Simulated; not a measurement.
A. CaO (rock salt, Fm-3m)
B. LiBr in the rock salt structure
C. NaCl in the rock salt structure
D. AgCl (rock salt, Fm-3m)

Rank these crystals by direction-averaged lattice thermal conductivity at 300 K, highest first (the linearised phonon Boltzmann equation (three-phonon plus isotope scattering) with the contribution of coherences between modes added, PBEsol functional, plane-wave PAW).

A (26 W/(m K)), C (8.6 W/(m K)), B (2.9 W/(m K)), D (0.69 W/(m K))

 Spin-orbit coupling is not included.

The result is for a perfect infinite crystal and omits four-phonon processes.
